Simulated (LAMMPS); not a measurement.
System: a melt of Ni (fcc), 108 atoms, cooled from 2590 K to 300 K at 1e+13 K/s, at zero pressure.

All values are model results, not measurements: MD with a machine-learned potential, pair style snap, file Ni_Zuo_JPCA2020.quadratic.snap, run in LAMMPS.

Q: What does the simulation give for the first peak of g(r), the volume per atom, the enthalpy per atom?

A: the melt crystallised on cooling, with defects (mean coordination 11.7, against 12 in perfect fcc), so these are values of a crystal, not of a glass. First peak of g(r): 2.49 Å, height 8.5; volume per atom: 11.3 Å³ (one sample); enthalpy per atom: -5.654 eV (one sample; kinetic energy included, on the potential's own energy zero, so not a cohesive energy).

Caution: the cell keeps the atom count and shape of the starting crystal, which eases freezing.
